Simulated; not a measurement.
# Sn on a Ga site (middle of the slab) in a 2x2 cell of the 1x1 (10-10) surface of wurtzite GaN (cut with top plane Ga + N)

Host crystal: wurtzite GaN, with a band gap (PBE, scalar-relativistic without spin-orbit coupling).

Computed with PBE (plane waves to 420 eV, PAW).

Slab: 64 atoms, 9.3 Å thick at the start (thin: gaps and levels are the slab's own); k 3x2x1, smearing 0.01 eV, dipole-corrected; 16 atoms held, the rest relaxed; symmetry of the start imposed; spin-polarised, no spin-orbit, no U. The starting moment vanished.

```yaml
formation_energy_against_alpha_gallium_beta_tin: 2.28 eV
change_of_the_step_from_the_bottom_to_the_top_vacuum_level_against_the_clean_slab: 0.052 eV
energy_released_by_relaxation: 0.68 eV
magnetic_moment_of_the_cell: 0.00 μB
largest_move_of_a_host_atom: 0.19 Å
```
